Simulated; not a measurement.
Consider CdS in the zinc blende structure (space group F-43m, No. 216; a = 5.8243 Å). Axes: x, y, z lie along the cube axes.

Now apply this change: a pure shear with ε_yz = ε_zy = 0.0079, atoms relaxed at fixed cell.

Levels (PAW): PBEsol (420 eV, no spin-orbit coupling); r2SCAN (500 eV, without spin-orbit coupling); HSE06 (420 eV, scalar-relativistic without spin-orbit coupling).

One geometry, relaxed with PBEsol, under each level:

| level | band gap | lowest conduction level above the VBM at special points | pressure |
|---|---|---|---|
| PBEsol | 0.98 eV | Γ 0.98 eV; R 2.81 eV; S 2.91 eV; X 3.34 eV | 0.00 GPa |
| r2SCAN | … | … | … |
| HSE06 | 2.14 eV | Γ 2.14 eV; R 4.04 eV; S 4.14 eV | – |

### Question
Give the withheld r2SCAN results.

### Answer

- r2SCAN, band gap: 1.57 eV
- r2SCAN, lowest conduction level above the VBM at special points: Γ 1.57 eV; R 3.41 eV; S 3.51 eV; X 3.80 eV
- r2SCAN, pressure: 1.76 GPa

Single points use the geometry relaxed with PBEsol. Their cutoffs differ, which shifts pressures a little. The cells carry an imposed strain or load. No phonon test of stability was made. k-point labels follow each cell's own Brillouin zone.
